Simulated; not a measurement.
Terminations of the (111) surface of fcc Au, measured from the surface 'clean 1x1'. Atoms come from or go to: Ag: fcc Ag, Au: fcc Au, Cu: fcc Cu, Hf: hcp Hf, Mn: fcc-type Mn, layered antiferromagnet, Rh: fcc Rh, Ru: hcp Ru, Sn: beta tin, Ta: bcc Ta. ΔE is the energy of forming the row's surface from that one (negative: more stable at these reservoirs); the vacuum level's shift is aligned on the shared bottom. No zero-point or thermal terms. These are constructed structures in small cells; real faces may alloy, dewet or reconstruct in larger ones, and not all known structures of the face are among them. Slabs of six planes (about 12 Å) plus whatever is added on top, Fermi-Dirac smearing of 0.1 eV. Bottom of the slabs: a bare face, its two planes held. Relaxed from the named starts with such symmetry as they have, on meshes of like density; energies extrapolated to zero smearing; no spin-orbit coupling, no U. Spin-polarised runs, if any, are marked in brackets, and their order is one that fits the cell; the others ran without spin. A dash marks a value that is undefined for that row (no clear gap, or no work function of a gapped slab) or was not read reliably on its mesh.

Method: PBE (plane waves to 420 eV, PAW).

| surface | atoms added per 1x1 | ΔE per 1x1 (eV) | shift of the vacuum level (eV) | work function (eV) |
|---|---|---|---|---|
| a pseudomorphic layer of Ag in the other hollow | +1 Ag | ? | -0.60 | 4.54 |
| a pseudomorphic layer of Mn in the host's stacking [spin, 4.1 μB a cell] | +1 Mn | ? | -0.97 | 4.17 |
| a pseudomorphic layer of Rh in the other hollow | +1 Rh | 1.14 | 0.11 | 5.28 |
| (√3x√3)R30°, one Au adatom | +0.333 Au | 0.22 | -0.56 | 4.61 |
| a pseudomorphic layer of Ta in the other hollow | +1 Ta | 0.98 | -0.03 | 5.14 |
| a pseudomorphic layer of Sn in the other hollow | +1 Sn | 0.06 | -1.55 | 3.63 |
| p(2x2), one Au site of the top plane empty | -0.25 Au | 0.12 | -0.12 | 5.09 |
| a layer of Ru in place of the second plane | -1 Au, +1 Ru | ? | -0.13 | 5.03 |
| a pseudomorphic layer of Ru in the other hollow | +1 Ru | 1.91 | 0.11 | 5.29 |
| a layer of Hf in place of the third plane | -1 Au, +1 Hf | -0.62 | -0.23 | 4.97 |
| a pseudomorphic layer of Cu in the other hollow | +1 Cu | ? | -0.70 | 4.45 |
| a layer of Cu in place of the second plane | -1 Au, +1 Cu | -0.03 | -0.39 | 4.85 |

Question: Some entries are withheld; supply them.

Answer: 
- a pseudomorphic layer of Ag in the other hollow, ΔE per 1x1 (eV): -0.01
- a pseudomorphic layer of Mn in the host's stacking [spin, 4.1 μB a cell], ΔE per 1x1 (eV): 0.78
- a layer of Ru in place of the second plane, ΔE per 1x1 (eV): 1.22
- a pseudomorphic layer of Cu in the other hollow, ΔE per 1x1 (eV): 0.48
